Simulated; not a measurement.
The parent structure is CoSi (space group P2_13, No. 198; a = 4.431 Å; non-magnetic). Axes: x, y, z lie along the cube axes.

Method: PBE, PAW, cutoff 420 eV, scalar-relativistic without spin-orbit coupling, earlier PAW set.

Before the change:

```
Property                            Value
-----------------------------  ----------
Pressure                          0.0 GPa
Shortest interatomic distance  4.378 bohr
```

One thing is altered: tensor shear ε_xz = +2.24 % (engineering shear γ = 0.0448), atoms relaxed at fixed cell.

Predict the new pressure, largest internal atomic displacement, shortest interatomic distance and energy relative to the base.

The pressure (mean of the normal stresses, compression positive) goes from zero to 0.3 GPa; the largest internal atomic displacement comes out as 0.011 Å; the shortest interatomic distance decreases by 0.052 bohr, from 4.378 bohr to 4.326 bohr; the energy rises by 8.2 meV/atom.

The cells carry an imposed strain or load. Whether these cells are dynamically stable was not tested. Starting moments died away, wholly or in part, for the base; another magnetic solution may exist. The final runs are not spin-polarised.
